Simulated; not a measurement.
Direct hop of interstitial B in fcc Al, neutral cell

Defect: interstitial B in fcc Al, neutral cell. Level of theory: PBE, PAW (plane waves to 420 eV).

32-site cell at the relaxed PBE lattice, a 3×3×3 k-point mesh shifted by half a step, smearing 0.10 eV, spin-restricted, no finite-size correction. Energies are static. Sites that were not tried may lie lower.

Barriers: single points on a 5×5×5 k-point mesh shifted by half a step at the bands' geometries.

| Route | Start site over the lowest site run (eV) | Hop (Å) | Forward barrier (eV) | Backward barrier (eV) | Neighbours at the start | Neighbours at the saddle | Saddle order | Forward, on the band's own sampling (eV) |
|---|---|---|---|---|---|---|---|---|
| one B atom jumps by itself | 0.00 | 2.85 | 1.02 | 1.02 | 6 Al at 2.15 Å | 2 Al at 1.98, 2 Al at 2.31, 2 Al at 2.35 Å | not checked, on a symmetry element | 1.01 |

The path comes from a CI-NEB run. It is the direct hop between neighbouring octahedral sites; a detour through a tetrahedral site isn't shown and may be lower.  A band can be held on a symmetry element, so unchecked saddle points there may be too high.

The whole set of runs took roughly 0.3 core-hours.
